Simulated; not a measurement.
rock salt KCl, (110) cell, on its own PBE lattice.

```
CELL_PARAMETERS angstrom
      4.51134     0.00000     0.00000
      0.00000     6.38000     0.00000
      0.00000     0.00000     4.51134
ATOMIC_POSITIONS crystal
  K  0.00000 0.00000 0.00000
  Cl 0.00000 0.50000 0.00000
  K  0.50000 0.50000 0.50000
  Cl 0.50000 0.00000 0.50000
```

Values marked by level come from PBE (plane waves to 420 eV, PAW); PBE with spin-orbit coupling (plane waves to 420 eV, PAW); HSE06 (plane waves to 420 eV, PAW); HSE06 with spin-orbit coupling (plane waves to 420 eV, PAW). Geometries and values that name no level are of the first. Values not marked SOC have no spin–orbit coupling; PBE gaps are too small against experiment. Its k-point mesh 7×5×7, Fermi–Dirac width 0.01 eV. HSE06 ran on meshes of its own (5×3×5, 4×3×4); its edges and gaps are taken over the mesh and over extra points off it, mostly where PBE has its edges.

All levels ran on one geometry.

| level | mesh | gap (eV) | valence edge over the mean potential (eV) | conduction edge (eV) |
|---|---|---|---|---|
| PBE | 7×5×7 | 5.05 | -1.71 | 3.34 |
| HSE06 | 5×3×5 | ? | ? | ? |
| PBE+SOC | 7×5×7 | 5.01 | -1.67 | 3.34 |
| HSE06+SOC | 4×3×4 | ? | ? | ? |

Fill in the missing entries.


- HSE06, gap (eV): 6.35
- HSE06, valence edge over the mean potential (eV): -2.69
- HSE06, conduction edge (eV): 3.66
- HSE06+SOC, gap (eV): 6.31
- HSE06+SOC, valence edge over the mean potential (eV): -2.65
- HSE06+SOC, conduction edge (eV): 3.66
